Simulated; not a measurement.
## A computed series for ZrO2: pressure series

The parent structure is ZrO2 (space group Pca2_1, No. 29; a = 5.324 Å, b = 5.098 Å, c = 5.128 Å).

Cell and atoms are relaxed at each pressure.

Computed with PBE, no spin-orbit coupling.

Question: Only one of these has a direct gap. Which?
(A) pressure 7 GPa
(B) pressure 30 GPa
(C) pressure −2 GPa

Answer: B, pressure 30 GPa. Computed: pressure 30 GPa: direct at Y; pressure −2 GPa: indirect, Γ → k = (0.200, 0.400, 0.400) in the run's primitive reciprocal basis; pressure 7 GPa: indirect, Γ → Y

Load acts through the strain it causes; cell and atoms are relaxed under it. Stability against distortions was not tested. Competing high-pressure phases were not computed. This is not the structure that ZrO2 has at room temperature and ambient pressure.
